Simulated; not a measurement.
Take LaF3 (space group P6_3/mmc, No. 194; a = 4.129 Å, c = 7.287 Å) as the base. This small cell is an idealised high-symmetry form; LaF3 at ambient conditions has the tysonite structure (P-3c1), with a larger cell. Axes: x lies along a and z along c of the hexagonal cell.

Now apply this change: uniaxial stress, 8 GPa compression along z; all other stress components relax to zero.

Levels (PAW): PBEsol (420 eV, no spin-orbit coupling); r2SCAN (500 eV, without spin-orbit coupling); HSE06 (420 eV, no spin-orbit coupling).

One geometry, relaxed with PBEsol, under each level:

```csv
level,band gap,lowest conduction level above the VBM at special points,pressure
PBEsol,6.07 eV,K 6.07 eV; H 6.07 eV; M 6.12 eV; L 6.15 eV,2.67 GPa
r2SCAN,6.93 eV,K 6.93 eV; H 6.93 eV; M 6.96 eV; L 6.99 eV,5.73 GPa
HSE06,9.53 eV,K 9.59 eV; H 9.53 eV; M 9.66 eV; Γ 9.57 eV,–
```

Single points use the geometry relaxed with PBEsol. Their cutoffs differ, which shifts pressures a little. HSE06 was sampled on its mesh, a few special points and the semilocal edge points, so its gap is an upper bound. Load acts through the strain it causes; cell and atoms are relaxed under it. Stability under load was not tested beyond the relaxation.
